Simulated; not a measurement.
Base system: P in the black-P type structure (space group Cmce, No. 64; a = 3.302 Å, b = 10.691 Å, c = 4.467 Å; layered, stacked along the Cartesian y axis).

Level of theory: plane-wave PAW DFT at the r2SCAN+rVV10 level (unnamed code 500 eV), spin-orbit coupling left out.

One change was made to it. Results:

```json
[
 {"quantity": "volume per atom", "base": "19.71 Å³", "after": "14.99 Å³"},
 {"quantity": "band gap", "base": "zero", "after": "zero"}
]
```

Question: Name the change that was made.
(A) P → Os
(B) P → Ru
(C) P → As
(D) P → Ga

Answer: B, P → Ru. For comparison, the volume per atom in the other runs: P → Os gives 15.73 Å³; P → Ga gives 17.80 Å³; P → As gives 23.53 Å³.

Stability against distortions was not tested. As relaxed here, Ru, Os and Ga are hypothetical phases, not in the database extracts checked. All final runs are without spin polarisation. Ru (to I4/mmm), Os (to I4/mmm) and Ga (to Fmmm) changed shape or symmetry markedly on relaxing and may have left the parent's structure type. Gaps under 0.05 eV, about the width of the smearing, are given as zero. This is not the structure that As has at room temperature and ambient pressure. The zero or small gap of P can change with the level of theory.
